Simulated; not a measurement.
Start of a relaxation of (SiC)5/(GaN)5 wurtzite (11-20) superlattice on GaN (SiC held in this type, which need not be the stable form):

```yaml
crystal:
  lattice:
    - [5.57390, 0.00000, 0.00000]
    - [0.00000, 5.24372, 0.00000]
    - [0.00000, 0.00000, 15.56155]
  atoms:
    - { symbol: Si, position: [0.00000, 0.00000, 0.00000] }
    - { symbol: C, position: [0.00000, 0.37600, 0.00000] }
    - { symbol: Si, position: [0.66667, 0.50000, 0.00000] }
    - { symbol: C, position: [0.66667, 0.87600, 0.00000] }
    - { symbol: Si, position: [0.50000, 0.00000, 0.09660] }
    - { symbol: C, position: [0.50000, 0.37600, 0.09660] }
    - { symbol: Si, position: [0.16667, 0.50000, 0.09660] }
    - { symbol: C, position: [0.16667, 0.87600, 0.09660] }
    - { symbol: Si, position: [0.00000, 0.00000, 0.19320] }
    - { symbol: C, position: [0.00000, 0.37600, 0.19320] }
    - { symbol: Si, position: [0.66667, 0.50000, 0.19320] }
    - { symbol: C, position: [0.66667, 0.87600, 0.19320] }
    - { symbol: Si, position: [0.50000, 0.00000, 0.28980] }
    - { symbol: C, position: [0.50000, 0.37600, 0.28980] }
    - { symbol: Si, position: [0.16667, 0.50000, 0.28980] }
    - { symbol: C, position: [0.16667, 0.87600, 0.28980] }
    - { symbol: Si, position: [0.00000, 0.00000, 0.38640] }
    - { symbol: C, position: [0.00000, 0.37600, 0.38640] }
    - { symbol: Si, position: [0.66667, 0.50000, 0.38640] }
    - { symbol: C, position: [0.66667, 0.87600, 0.38640] }
    - { symbol: Ga, position: [0.50000, 0.00000, 0.48640] }
    - { symbol: N, position: [0.50000, 0.37600, 0.48640] }
    - { symbol: Ga, position: [0.16667, 0.50000, 0.48640] }
    - { symbol: N, position: [0.16667, 0.87600, 0.48640] }
    - { symbol: Ga, position: [0.00000, 0.00000, 0.58980] }
    - { symbol: N, position: [0.00000, 0.37600, 0.58980] }
    - { symbol: Ga, position: [0.66667, 0.50000, 0.58980] }
    - { symbol: N, position: [0.66667, 0.87600, 0.58980] }
    - { symbol: Ga, position: [0.50000, 0.00000, 0.69320] }
    - { symbol: N, position: [0.50000, 0.37600, 0.69320] }
    - { symbol: Ga, position: [0.16667, 0.50000, 0.69320] }
    - { symbol: N, position: [0.16667, 0.87600, 0.69320] }
    - { symbol: Ga, position: [0.00000, 0.00000, 0.79660] }
    - { symbol: N, position: [0.00000, 0.37600, 0.79660] }
    - { symbol: Ga, position: [0.66667, 0.50000, 0.79660] }
    - { symbol: N, position: [0.66667, 0.87600, 0.79660] }
    - { symbol: Ga, position: [0.50000, 0.00000, 0.90000] }
    - { symbol: N, position: [0.50000, 0.37600, 0.90000] }
    - { symbol: Ga, position: [0.16667, 0.50000, 0.90000] }
    - { symbol: N, position: [0.16667, 0.87600, 0.90000] }
```

These are PBE (plane waves to 420 eV, PAW) values and carry that method's errors. No spin–orbit coupling. Its k-point mesh 4×5×2, Fermi–Dirac width 0.01 eV.

Held fixed: cell quantities a, b, angles; free forces relaxed under 0.02 eV/Å.

Q: What does it relax into, and how much energy is released?

A: The energy falls by 1.028 eV, and the end has space group Pmc2_1, which the start had and the run cannot lower.

```yaml
crystal:
  lattice:
    - [5.57390, 0.00000, 0.00000]
    - [0.00000, 5.24372, 0.00000]
    - [0.00000, 0.00000, 15.66012]
  atoms:
    - { symbol: Si, position: [0.99851, 0.99278, 0.99862] }
    - { symbol: C, position: [0.98616, 0.35807, 0.00078] }
    - { symbol: Si, position: [0.66815, 0.49278, 0.99862] }
    - { symbol: C, position: [0.68050, 0.85807, 0.00078] }
    - { symbol: Si, position: [0.50347, 0.98608, 0.09544] }
    - { symbol: C, position: [0.49280, 0.36106, 0.09440] }
    - { symbol: Si, position: [0.16320, 0.48608, 0.09544] }
    - { symbol: C, position: [0.17387, 0.86106, 0.09440] }
    - { symbol: Si, position: [0.00182, 0.98695, 0.19320] }
    - { symbol: C, position: [0.99509, 0.36193, 0.19320] }
    - { symbol: Si, position: [0.66485, 0.48695, 0.19320] }
    - { symbol: C, position: [0.67157, 0.86193, 0.19320] }
    - { symbol: Si, position: [0.50347, 0.98608, 0.29096] }
    - { symbol: C, position: [0.49280, 0.36106, 0.29200] }
    - { symbol: Si, position: [0.16320, 0.48608, 0.29096] }
    - { symbol: C, position: [0.17387, 0.86106, 0.29200] }
    - { symbol: Si, position: [0.99851, 0.99278, 0.38777] }
    - { symbol: C, position: [0.98616, 0.35807, 0.38562] }
    - { symbol: Si, position: [0.66815, 0.49278, 0.38777] }
    - { symbol: C, position: [0.68050, 0.85807, 0.38562] }
    - { symbol: Ga, position: [0.50275, 0.00473, 0.48543] }
    - { symbol: N, position: [0.51116, 0.39204, 0.48422] }
    - { symbol: Ga, position: [0.16392, 0.50473, 0.48543] }
    - { symbol: N, position: [0.15551, 0.89204, 0.48422] }
    - { symbol: Ga, position: [0.99560, 0.01513, 0.59018] }
    - { symbol: N, position: [0.00527, 0.39179, 0.59129] }
    - { symbol: Ga, position: [0.67107, 0.51513, 0.59018] }
    - { symbol: N, position: [0.66139, 0.89179, 0.59129] }
    - { symbol: Ga, position: [0.49659, 0.01559, 0.69320] }
    - { symbol: N, position: [0.50347, 0.39218, 0.69320] }
    - { symbol: Ga, position: [0.17008, 0.51559, 0.69320] }
    - { symbol: N, position: [0.16319, 0.89218, 0.69320] }
    - { symbol: Ga, position: [0.99560, 0.01513, 0.79622] }
    - { symbol: N, position: [0.00527, 0.39179, 0.79511] }
    - { symbol: Ga, position: [0.67107, 0.51513, 0.79622] }
    - { symbol: N, position: [0.66139, 0.89179, 0.79511] }
    - { symbol: Ga, position: [0.50275, 0.00473, 0.90097] }
    - { symbol: N, position: [0.51116, 0.39204, 0.90218] }
    - { symbol: Ga, position: [0.16392, 0.50473, 0.90097] }
    - { symbol: N, position: [0.15551, 0.89204, 0.90218] }
```
